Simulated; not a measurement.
zinc blende GaP, (001) cell, strained to GaP -3.0% (held in plane at the lattice of GaP strained by -3 %): strain -2.99 and -2.99 % in plane, +2.46 % along the normal after relaxing.

```yaml
crystal:
  lattice:
    - [3.77707, 0.00000, 0.00000]
    - [0.00000, 3.77707, 0.00000]
    - [0.00000, 0.00000, 5.64170]
  atoms:
    - { symbol: Ga, position: [0.00000, 0.00000, 0.00000] }
    - { symbol: P, position: [0.50000, 0.00000, 0.25000] }
    - { symbol: Ga, position: [0.50000, 0.50000, 0.50000] }
    - { symbol: P, position: [0.00000, 0.50000, 0.75000] }
```

Values marked by level come from PBE (plane waves to 420 eV, PAW); r2SCAN (plane waves to 500 eV, PAW); PBE with spin-orbit coupling (plane waves to 420 eV, PAW); HSE06 (plane waves to 420 eV, PAW); HSE06 with spin-orbit coupling (plane waves to 420 eV, PAW). Geometries and values that name no level are of the first. Values not marked SOC have no spin–orbit coupling; PBE gaps are too small against experiment. Its k-point mesh 8×8×6, Fermi–Dirac width 0.01 eV. HSE06 ran on meshes of its own (5×5×4, 5×5×3); its edges and gaps are taken over the mesh and over extra points off it, mostly where PBE has its edges.

All levels ran on one geometry.

```tsv
level	mesh	gap (eV)	valence edge over the mean potential (eV)	conduction edge (eV)
PBE	8×8×6	1.32	3.80	5.12
r2SCAN	8×8×6	1.56	3.62	5.18
HSE06	5×5×4	?	?	?
PBE+SOC	8×8×6	1.29	3.83	5.12
HSE06+SOC	5×5×3	?	?	?
```

Task: What belongs in the gaps?

Result: 
- HSE06, gap (eV): 1.98
- HSE06, valence edge over the mean potential (eV): 3.37
- HSE06, conduction edge (eV): 5.35
- HSE06+SOC, gap (eV): 1.95
- HSE06+SOC, valence edge over the mean potential (eV): 3.40
- HSE06+SOC, conduction edge (eV): 5.35
